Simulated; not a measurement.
This concerns the energy of one form of CuI over another. The value is E(A) − E(B), in meV per atom.

A: CuI (wurtzite, P6₃mc), 4 atoms in the cell; this is a structure built by hand that this text hasn't matched to a measured one; spin state with PBE: run without spin, k-point mesh 12×12×6 on the run's own vectors.
```
CELL_PARAMETERS angstrom
      4.28764     0.00000     0.00000
     -2.14382     3.71321     0.00000
      0.00000     0.00000     7.05332
ATOMIC_POSITIONS crystal
  Cu 0.33333 0.66667 0.00038
  Cu 0.66667 0.33333 0.50038
  I  0.33333 0.66667 0.37362
  I  0.66667 0.33333 0.87362
```

B: CuI (zinc blende, F-43m), 2 atoms in the cell; spin state with PBE: run without spin, k-point mesh 10×10×10 on the run's own vectors.
```
CuI
1.0
    0.00000     3.03805     3.03805
    3.03805     0.00000     3.03805
    3.03805     3.03805     0.00000
Cu I
1 1
Direct
  0.00000   0.00000   0.00000
  0.75000   0.75000   0.75000
```

All numbers come from an electronic-structure code, plane waves with PAW, its PAW set soft_1, cutoff 420 eV, 500 eV for r2SCAN. The structures are at rest with PBE; other levels are single points on them. HSE06 runs on coarser k-point meshes, mended by the PBE difference between the two meshes. Neutral cells; Fermi-Dirac smearing of at most 0.05 eV in the solids, energies taken to zero width. The lattices are those relaxed with PBE, so at other levels the solids can be strained, which adds to the spread. A dispersion term (D3(BJ), or D4 for r2SCAN) was computed beside these levels and is taken off wherever the name lacks it. No zero-point or thermal terms. The runs are scalar-relativistic, without spin-orbit coupling. The d electrons get no Hubbard U.

Q: Predict the value from r2SCAN.

A: 2 meV/atom for A less B, too close to call.

Q: How does the value move with the functional?

A: 
| Functional | value (meV/atom) | less r2SCAN |
|---|---|---|
| HSE06 | 2 | 0 |

The levels shown span only 0 meV/atom, too little to tell them apart.
